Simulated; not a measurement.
The reference is CdTe in the zinc blende structure (space group F-43m, No. 216; a = 6.618 Å).

The other end (x = 1) is HgTe in the zinc blende structure (space group F-43m, No. 216): 36.77 Å³/atom, gap zero.

All numbers come from an electronic-structure code, PBE, PAW, cutoff 420 eV, no spin-orbit coupling.

For the base:

* **Volume per atom**: 36.23 Å³
* **Band gap**: 0.59 eV

One thing is altered: a fraction x = 0.75 of the Cd sites is given to Hg, ordered in a cell of 8 atoms (starting symmetry Pmm2) and fully relaxed.

Tabulated Pauling electronegativity and covalent radius: Cd 1.69, 1.44 Å; Hg 2.00, 1.32 Å.

Starting cell:

```
CdHg3Te4
1.0
    0.00000    -3.32127    -3.32127
   -6.64253     0.00000     0.00000
    0.00000     6.64253    -6.64253
Te Cd Hg
4 1 3
Direct
  0.50000   0.25000   0.00000
  0.00000   0.75000   0.75000
  0.50000   0.25000   0.50000
  0.00000   0.75000   0.25000
  0.00000   0.00000   0.00000
  0.50000   0.50000   0.75000
  0.00000   0.00000   0.50000
  0.50000   0.50000   0.25000
```

Task: How does this affect the mean first-shell distances, volume per atom and band gap?

Result: The mean first-shell distances amounts to Cd–Te 2.869 Å (end compound 2.866 Å), Hg–Te 2.879 Å (end compound 2.880 Å); the volume per atom increases by 0.41 Å³, from 36.23 Å³ to 36.64 Å³; the band gap becomes zero (base: 0.59 eV).

Each cell is one ordered arrangement of few atoms, which overstates ordering effects compared with a random alloy. Spin-orbit coupling, missing from the scalar runs, can matter with Hg and Te. Whether these cells are dynamically stable was not tested. All final runs are without spin polarisation. PBE underestimates the gap of CdTe, and the zero gap of CdHg3Te4 can be the functional's error rather than a property of the material. HgTe is a zero-gap semimetal in experiment too.
